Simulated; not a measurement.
```xyz
6
Lattice="5.2375 0.0000 0.0000 0.0000 5.2375 0.0000 0.0000 0.0000 5.2375" Properties=species:S:1:pos:R:3 pbc="T T T"
S      0.0000     0.0000     0.0000
S      2.6188     2.6188     2.6188
Au     1.3094     1.3094     3.9282
Au     1.3094     3.9282     1.3094
Au     3.9282     3.9282     3.9282
Au     3.9282     1.3094     1.3094
```

The cell is a database entry relaxed within its symmetry; it need not be the phase found at ambient conditions. Dynamical quadrupoles are not included. Spin-orbit coupling is not included.

Problem. Is this relaxed cell dynamically stable according to harmonic phonons (finite displacements on a 4×4×4 mesh, PBEsol density-functional theory (plane waves, PAW), k mesh 4×4×4)? If not, where is the strongest instability?

Solution. No. The softest mode is 17i cm⁻¹ at q = (-0.500, -0.500, -0.500) in fractions of the reciprocal vectors of this cell, and 13 of the 64 wave vectors of the mesh carry a mode beyond 15i cm⁻¹.

The program is a first-principles code.
